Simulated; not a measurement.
The reference is PbI₂ in the CdI2 type structure (space group P-3m1, No. 164; a = 4.4389 Å, c = 6.7413 Å; layered).

The change: Si takes the place of Pb on all its sites; the structure is relaxed again.

Levels (PAW): PBEsol-D3(BJ) (420 eV, no SOC); PBEsol+SOC (420 eV, noncollinear with spin-orbit coupling).

The geometry is relaxed with PBEsol-D3(BJ).

| Property | Result |
|---|---|
| PBEsol-D3(BJ) width of the top valence band | 1.69 eV |
| PBEsol-D3(BJ) electron mass | 0.96 mₑ along k, 0.18 mₑ across (at A) |
| PBEsol-D3(BJ) lowest conduction level above the VBM at special points | A 1.25 eV; Γ 1.56 eV; M 1.73 eV; L 2.06 eV |

Problem. Predict the width of the top valence band, electron mass, hole mass and lowest conduction level above the VBM at special points from PBEsol+SOC.

Solution. The width of the top valence band falls by 0.025 eV, from 1.69 eV to 1.66 eV; the electron mass goes from 0.96 mₑ along k, 0.18 mₑ across (at A) to 1.0 mₑ along k, 0.17 mₑ across (at A); the hole mass amounts to 0.44 mₑ along k, 1.2 mₑ across (at A); the lowest conduction level above the VBM at special points changes from A 1.25 eV; Γ 1.56 eV; M 1.73 eV; L 2.06 eV to A 1.18 eV; Γ 1.45 eV; M 1.65 eV; L 1.97 eV.

Single points use the geometry relaxed with PBEsol-D3(BJ). Differences between runs with and without spin-orbit coupling are approximate. Spin-orbit coupling, missing from the scalar runs, can matter with I. The levels and masses belong to the bands next to the band gap. Effective masses come from finite differences of ±0.01 Å⁻¹. Along k means along the line from Γ to the band edge. Stability against distortions was not tested. As relaxed here, SiI2 is a hypothetical phase, not in the database extracts checked.
